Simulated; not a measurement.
This concerns the energy of one form of C over another. The value is E(A) − E(B), in meV per atom.

A: C (sp3 polytype, P6₃/mmc), 12 atoms in the cell; this is a structure built by hand that this text hasn't matched to a measured one, k-point mesh 18×18×4 on the run's own vectors.
```yaml
crystal:
  lattice:
    - [2.52050, 0.00000, 0.00000]
    - [-1.26025, 2.18281, 0.00000]
    - [0.00000, 0.00000, 12.42905]
  atoms:
    - { symbol: C, position: [0.00000, 0.00000, 0.81314] }
    - { symbol: C, position: [0.33333, 0.66667, 0.85491] }
    - { symbol: C, position: [0.33333, 0.66667, 0.97923] }
    - { symbol: C, position: [0.66667, 0.33333, 0.02077] }
    - { symbol: C, position: [0.66667, 0.33333, 0.14509] }
    - { symbol: C, position: [0.00000, 0.00000, 0.18686] }
    - { symbol: C, position: [0.00000, 0.00000, 0.31314] }
    - { symbol: C, position: [0.66667, 0.33333, 0.35491] }
    - { symbol: C, position: [0.66667, 0.33333, 0.47923] }
    - { symbol: C, position: [0.33333, 0.66667, 0.52077] }
    - { symbol: C, position: [0.33333, 0.66667, 0.64509] }
    - { symbol: C, position: [0.00000, 0.00000, 0.68686] }
```

B: C (sp3 polytype, P6₃/mmc), 60 atoms in the cell; this is a structure built by hand that this text hasn't matched to a measured one, k-point mesh 15×15×1 on the run's own vectors.
```xyz
60
Lattice="2.5245 0.0000 0.0000 -1.2623 2.1863 0.0000 0.0000 0.0000 61.9186" Properties=species:S:1:pos:R:3 pbc="T T T"
C      0.0000     0.0000     0.0109
C      0.0000     1.4575     0.5297
C      0.0000     1.4575     2.0750
C      1.2623     0.7288     2.5908
C      1.2623     0.7288     4.1372
C      0.0000     0.0000     4.6528
C      0.0000     0.0000     6.1993
C      0.0000     1.4575     6.7149
C      0.0000     1.4575     8.2615
C      1.2623     0.7288     8.7770
C      1.2623     0.7288    10.3236
C      0.0000     0.0000    10.8392
C      0.0000     0.0000    12.3857
C      0.0000     1.4575    12.9013
C      0.0000     1.4575    14.4479
C      1.2623     0.7288    14.9635
C      1.2623     0.7288    16.5100
C      0.0000     0.0000    17.0256
C      0.0000     0.0000    18.5722
C      0.0000     1.4575    19.0878
C      0.0000     1.4575    20.6343
C      1.2623     0.7288    21.1499
C      1.2623     0.7288    22.6965
C      0.0000     0.0000    23.2120
C      0.0000     0.0000    24.7586
C      0.0000     1.4575    25.2742
C      0.0000     1.4575    26.8205
C      1.2623     0.7288    27.3363
C      1.2623     0.7288    28.8816
C      0.0000     0.0000    29.4005
C      0.0000     0.0000    30.9702
C      1.2623     0.7288    31.4891
C      1.2623     0.7288    33.0343
C      0.0000     1.4575    33.5501
C      0.0000     1.4575    35.0965
C      0.0000     0.0000    35.6121
C      0.0000     0.0000    37.1586
C      1.2623     0.7288    37.6742
C      1.2623     0.7288    39.2208
C      0.0000     1.4575    39.7363
C      0.0000     1.4575    41.2829
C      0.0000     0.0000    41.7985
C      0.0000     0.0000    43.3451
C      1.2623     0.7288    43.8606
C      1.2623     0.7288    45.4072
C      0.0000     1.4575    45.9228
C      0.0000     1.4575    47.4694
C      0.0000     0.0000    47.9849
C      0.0000     0.0000    49.5315
C      1.2623     0.7288    50.0471
C      1.2623     0.7288    51.5937
C      0.0000     1.4575    52.1092
C      0.0000     1.4575    53.6558
C      0.0000     0.0000    54.1714
C      0.0000     0.0000    55.7179
C      1.2623     0.7288    56.2335
C      1.2623     0.7288    57.7799
C      0.0000     1.4575    58.2956
C      0.0000     1.4575    59.8409
C      0.0000     0.0000    60.3598
```

Computed with an electronic-structure code (plane waves, PAW), its PAW set soft_1, cutoff 420 eV, 500 eV for r2SCAN. The structures are at rest with PBE; other levels are single points on them. HSE06 runs on coarser k-point meshes, mended by the PBE difference between the two meshes. Neutral cells; Fermi-Dirac smearing of at most 0.05 eV in the solids, energies taken to zero width. The lattices are those relaxed with PBE, so at other levels the solids can be strained, which adds to the spread. Larger cells are relaxed from a start prepared with the learned potential CHGNet, on a coarser mesh till forces fall under 0.03 eV/Å, which some starts already meet. A dispersion term (D3(BJ), or D4 for r2SCAN) was computed beside these levels and is taken off wherever the name lacks it. Space groups of crystals are read within 0.01 Å. Static lattices, no vibrational contributions. The structures are the rest points that the relaxations reached, not proven lowest.

Levels: PBE, PBE+D3(BJ), PBEsol, RPBE, r2SCAN, HSE06.

Task: Do the levels agree on which is lower?

Result: C (sp3 polytype, P6₃/mmc) (B): PBE (5), PBE+D3(BJ) (5), RPBE (5), r2SCAN (5), HSE06 (5); too close to call: PBEsol (4) (values in meV/atom; within 4 meV/atom of zero counts as too close to call). The levels shown span only 1 meV/atom, too little to tell them apart.

The program is a first-principles code.
